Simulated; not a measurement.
Subject: the energy of the reaction as written. Reaction: 5 cell B + Ir (fcc) → cell A. A negative value means that the right-hand side lies lower.

Cell A: a slab of composition Ir31 built on Ir (fcc, Fm-3m) (100), with 27 atoms on that crystal's sites, 31 atoms, rectangular cell of 13.69 × 2.74 Å (37.5 Å²), symmetry Pmm2 within 0.02 Å, 10.2 Å thick under 16 Å of vacuum, in-plane vectors held at the crystal's; planes from bottom to top: Ir5 × 5 | Ir6, its two faces unlike (dipole correction applied); spin state with PBE: run without spin, k-point mesh 3×13×1.
```
CELL_PARAMETERS angstrom
     13.68871     0.00000     0.00000
      0.00000     2.73774     0.00000
      0.00000     0.00000    26.37815
ATOMIC_POSITIONS crystal
  Ir 0.99757 0.00000 0.30703
  Ir 0.19645 0.00000 0.30739
  Ir 0.39531 0.00000 0.30703
  Ir 0.59589 0.00000 0.30666
  Ir 0.79699 0.00000 0.30666
  Ir 0.09687 0.50000 0.37689
  Ir 0.29615 0.50000 0.37689
  Ir 0.49581 0.50000 0.37602
  Ir 0.69650 0.50000 0.37577
  Ir 0.89719 0.50000 0.37601
  Ir 0.99685 0.00000 0.45055
  Ir 0.19639 0.00000 0.45197
  Ir 0.39593 0.00000 0.45056
  Ir 0.59553 0.00000 0.44946
  Ir 0.79725 0.00000 0.44945
  Ir 0.09503 0.50000 0.52581
  Ir 0.29782 0.50000 0.52581
  Ir 0.49633 0.50000 0.52408
  Ir 0.69645 0.50000 0.52238
  Ir 0.89652 0.50000 0.52408
  Ir 0.99477 0.00000 0.59792
  Ir 0.19639 0.00000 0.59664
  Ir 0.39809 0.00000 0.59793
  Ir 0.59726 0.00000 0.59439
  Ir 0.79563 0.00000 0.59445
  Ir 0.03247 0.00000 0.69198
  Ir 0.19628 0.50000 0.68088
  Ir 0.36001 0.00000 0.69201
  Ir 0.52425 0.50000 0.67197
  Ir 0.69627 0.00000 0.67946
  Ir 0.86815 0.50000 0.67206
```

Cell B: a slab of Ir (fcc, Fm-3m) cut along (100), 6 atoms, square cell of 2.74 Å (7.5 Å²), symmetry P4/nmm within 0.02 Å, 9.5 Å thick under 16 Å of vacuum, in-plane vectors held at the crystal's; planes from bottom to top: Ir × 6; all atoms within 0.5 Å of the crystal's sites, in a cell too small to show a reconstruction; spin state with PBE: run without spin, k-point mesh 17×17×1.
```yaml
crystal:
  lattice:
    - [2.73774, 0.00000, 0.00000]
    - [0.00000, 2.73774, 0.00000]
    - [0.00000, 0.00000, 25.67938]
  atoms:
    - { symbol: Ir, position: [0.50000, 0.50000, 0.31503] }
    - { symbol: Ir, position: [0.00000, 0.00000, 0.38627] }
    - { symbol: Ir, position: [0.50000, 0.50000, 0.46221] }
    - { symbol: Ir, position: [0.00000, 0.00000, 0.53779] }
    - { symbol: Ir, position: [0.50000, 0.50000, 0.61373] }
    - { symbol: Ir, position: [0.00000, 0.00000, 0.68497] }
```

Reference: Ir (fcc, Fm-3m), 1 atom in the cell, the relaxed perfect crystal repeated, atoms not moved again; spin state with PBE: run without spin, k-point mesh 17×17×24 on the run's own vectors.

Plane-wave PAW calculations with the program, its default PAW set, cutoff 420 eV, 500 eV for r2SCAN. The structures are at rest with PBE, within the held lattices; other levels are single points on them. Neutral cells; Fermi-Dirac smearing of at most 0.10 eV in the solids, energies taken to zero width. The lattices are those relaxed with PBE or held as stated, so at other levels the solids can be strained, which adds to the spread. Larger cells are relaxed from a start prepared with the learned potential CHGNet, on a coarser mesh till forces fall under 0.03 eV/Å, which some starts already meet. A dispersion term (D3(BJ), or D4 for r2SCAN) was computed beside these levels and is taken off wherever the name lacks it. Nuclei at rest; no vibrational terms. Cells are local rest points, mostly with their start's symmetry. Spin-orbit coupling is left out. No correction for cell size. The cells' k-point meshes differ in density, so the last digit is unsettled. Cell A has symmetry Pmm2 within 0.02 Å and got no random move, so less symmetric positions, which may lie lower, weren't tried.

Q: Estimate the value that r2SCAN returns for this input.

A: -0.28 eV, for 5 cell B + Ir (fcc) → cell A.

Q: List the value at the remaining levels and say how far they part.

A: 
```csv
Method,value (eV),less r2SCAN
PBE,-0.17,0.11
```

The levels shown span 0.11 eV, from r2SCAN (-0.28) to PBE (-0.17).
